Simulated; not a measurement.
YN (model structure, started from the GeS type, Fm-3m, No. 225, 8 atoms in the cell) was calculated with PBE-D3(BJ) (plane waves, PAW).

Run with plane-wave cutoff 500 eV, 4×12×10 k mesh (along the axes of the cell as run), Fermi–Dirac smearing 0.05 eV, scalar-relativistic PAW data made under PBE.

Cell (relaxed at this level):

```xyz
8
Lattice="9.7373 0.0000 0.0000 0.0000 3.4427 0.0000 0.0000 0.0000 3.4429" Properties=species:S:1:pos:R:3 pbc="T T T"
Y      1.2172     0.8607     0.8607
Y      3.6515     2.5820     2.5822
Y      8.5202     2.5820     2.5822
Y      6.0858     0.8607     0.8607
N      8.5202     0.8607     0.8607
N      6.0858     2.5820    -0.8607
N      1.2172     2.5820     2.5822
N      3.6515     0.8607     4.3037
```

Question: Predict the band gap.

Answer: 
band gap: 0.17 eV (on the SCF k mesh)

Spin–orbit coupling is not included.

Static lattice: no zero-point or thermal effects.

Computing time: about 70 core-seconds (a rough figure).

A model structure was made by putting elements into a prototype or built by hand; here it ended with the formula and space group of a phase in our tables.
